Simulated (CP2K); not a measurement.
# How far to go with the k-point mesh at a smearing width of 0.3 eV: K (Im-3m, 1 atom in the cell)

```
K
1.0
    4.59548     0.00000     0.00000
   -1.53183     4.33266     0.00000
   -1.53183    -2.16633     3.75219
K
1
Direct
  0.00000   0.00000   0.00000
```

Computed with PBE, GPW, DZVP-MOLOPT-SR-GTH basis, GTH-PBE potentials (GTH_POTENTIALS) (CP2K).

Base settings: CUTOFF = 500 Ry; REL_CUTOFF = 40 Ry; SMEAR/METHOD = FERMI_DIRAC; ELECTRONIC_TEMPERATURE = 1160.45 K; KPOINTS/SCHEME = MONKHORST-PACK 4 4 4; GAMMA_CENTERED = T; XC_FUNCTIONAL = PBE; K/BASIS_SET = DZVP-MOLOPT-SR-GTH-q9; K/POTENTIAL = GTH-PBE-q9; METHOD = GPW.

In this ladder: ELECTRONIC_TEMPERATURE = 3481.36 K. Moved along: GAMMA_CENTERED.

Only quantities that move along the ladder and can be compared are tabulated.

The starting cell has typed, rounded lattice constants, without a prior relaxation at this level. Its lattice was rescaled by up to half a per cent. Values carry the incompleteness of an atom-centred basis. Without a gap the base settings' 4 4 4 mesh is coarse (it stands for a supercell whose shortest vector is 18 Å).

```csv
KPOINTS/SCHEME,free energy less the last step's (meV/atom),pressure (GPa)
MONKHORST-PACK 3 3 3,-44.54,0.10
MONKHORST-PACK 4 4 4,9.42,0.23
MONKHORST-PACK 5 5 5,-2.10,0.19
MONKHORST-PACK 6 6 6,0.68,0.20
MONKHORST-PACK 8 8 8,0.08,0.20
MONKHORST-PACK 10 10 10,0.01,0.20
MONKHORST-PACK 12 12 12,0.00,0.20
MONKHORST-PACK 14 14 14,0.00,0.20
MONKHORST-PACK 17 17 17,0.00,0.20
MONKHORST-PACK 21 21 21,0.00,0.20
```

Coarsest KPOINTS/SCHEME that holds the pressure within 0.05 GPa of the last step, with all finer ones: MONKHORST-PACK 4 4 4; the step before is off by 0.10 GPa.

Coarsest KPOINTS/SCHEME that holds the free energy within 0.5 meV/atom of the last step, with all finer ones: MONKHORST-PACK 8 8 8; the step before is off by 0.68 meV/atom.
